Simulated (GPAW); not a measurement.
A self-consistent single point of CdGa2Te4 (I-4, 7 atoms in the cell) with GPAW.

Method: PBEsol, GPAW PAW datasets PBEsol (made by gpaw-setup) (plane waves; GPAW).

```
CELL_PARAMETERS angstrom
     -3.05920     3.05920     5.85941
      3.05920    -3.05920     5.85941
      3.05920     3.05920    -5.85941
ATOMIC_POSITIONS crystal
  Cd 0.00000 0.00000 0.00000
  Ga 0.25000 0.75000 0.50000
  Ga 0.50000 0.50000 0.00000
  Te 0.11797 0.58953 0.98194
  Te 0.41047 0.39241 0.52844
  Te 0.60759 0.13603 0.01806
  Te 0.86397 0.88203 0.47156
```

Reference input (self-consistent single point, DFT LDA (Perdew-Wang 92), plane waves, GPAW PAW datasets LDA (gpaw-data 1.0.1)): mode = pw; ecut = 600 eV; xc = LDA; kpts = 3 3 3; mesh shift (steps) = 0 0 0; occupations.name = fermi-dirac; occupations.width = 0 eV; nbands = -8; convergence.density = 1e-05 e/electron; convergence.bands = -6; symmetry.symmorphic = false; symmetry.tolerance = 0.0005. This run's input differs from it in these lines:

```diff
@@ -18,3 +18,3 @@
 calc = GPAW(mode={'name': 'pw', 'ecut': 600},
-            xc='LDA',
+            xc='PBEsol',
             kpts=(3, 3, 3),
```

Its files differ too (potentials: GPAW PAW datasets PBEsol (made by gpaw-setup)).

Output (repeated stretches shortened):

```
     iter     time        total  log10-change:
                         energy   eigst   dens
iter:   1 --:--:--   -25.071706   -0.11
iter:   2 --:--:--   -25.012343   -1.38  -1.12
iter:   3 --:--:--   -24.748085   -1.41  -1.14
iter:   4 --:--:--   -24.852966   -2.14  -1.47
iter:   5 --:--:--   -24.733266   -1.84  -1.59
iter:   6 --:--:--   -24.699687   -2.66  -2.07
iter:   7 --:--:--   -24.700458   -3.62  -2.19
iter:   8 --:--:--   -24.693983c  -3.40  -2.37
iter:   9 --:--:--   -24.694787c  -4.12  -2.81
iter:  10 --:--:--   -24.693734c  -4.35  -2.77
iter:  11 --:--:--   -24.693777c  -5.07  -3.27
iter:  12 --:--:--   -24.693711c  -5.68  -3.21
iter:  13 --:--:--   -24.693707c  -6.37  -3.62
iter:  14 --:--:--   -24.693706c  -7.24  -3.88
iter:  15 --:--:--   -24.693706c  -7.77c -3.93
iter:  16 --:--:--   -24.693705c  -7.68c -3.98
iter:  17 --:--:--   -24.693705c  -7.72c -4.08
iter:  18 --:--:--   -24.693705c  -7.56c -4.15
iter:  19 --:--:--   -24.693705c  -7.60c -4.19
   [... 2 lines left out ...]
iter:  22 --:--:--   -24.693705c  -8.10c -4.50
iter:  23 --:--:--   -24.693705c  -8.30c -4.70
iter:  24 --:--:--   -24.693705c  -8.98c -4.87
iter:  25 --:--:--   -24.693705c -10.32c -5.00
iter:  26 --:--:--   -24.693705c -10.01c -5.06c
Converged after 26 iterations.

Dipole moment: (2.561354, -2.561354, -0.000000) |e|*Ang

Energy contributions relative to reference atoms: (reference = -996638.815450)

Kinetic:        +72.109089
Potential:      -66.150484
External:        +0.000000
XC:             -31.319867
Entropy (-ST):   +0.000000
Local:           +0.667558
SIC:             +0.000000
--------------------------
Free energy:    -24.693705
Extrapolated:   -24.693705

Showing only first 2 kpts
 Kpt  Band  Eigenvalues  Occupancy
  0    19      4.09292    2.00000
  0    20      4.09292    2.00000
  0    21      5.33315    0.00000
  0    22      6.01564    0.00000

  1    19      3.38551    2.00000
  1    20      3.80074    2.00000
  1    21      6.11137    0.00000
  1    22      6.32728    0.00000

Fermi level: 4.71303

Gap: 1.240 eV
Transition (v -> c):
   [... lines left out ...]
  1 Ga    0.00000    0.00000    0.00000
  2 Ga    0.00000    0.00000    0.00000
  3 Te   -0.10540   -0.29395   -0.12364
  4 Te   -0.29395    0.10540    0.12364
  5 Te    0.10540    0.29395   -0.12364
  6 Te    0.29395   -0.10540    0.12364

Stress tensor:
    -0.007043     0.000000    -0.000000
     0.000000    -0.007043     0.000000
    -0.000000     0.000000    -0.005887
Stress (GPa, Voigt): [-1.1284 -1.1284 -0.9433  0.     -0.      0.    ]
```

The run converged in 26 iterations. GPAW prints stress with tension positive. Against the reference run the pressure goes from -0.52 to 1.07 GPa, the largest force goes from 0.233 to 0.336 eV/Å and the gap on the mesh goes from 1.135 to 1.240 eV.

The starting cell comes from a database of computed structures (which also holds hypothetical and non-ambient phases and stackings), without a prior relaxation at this level. Its lattice was rescaled by a random factor within 2.5 % of one. Spin-orbit coupling is off.

Cost on one core of a shared machine: roughly 3 min.
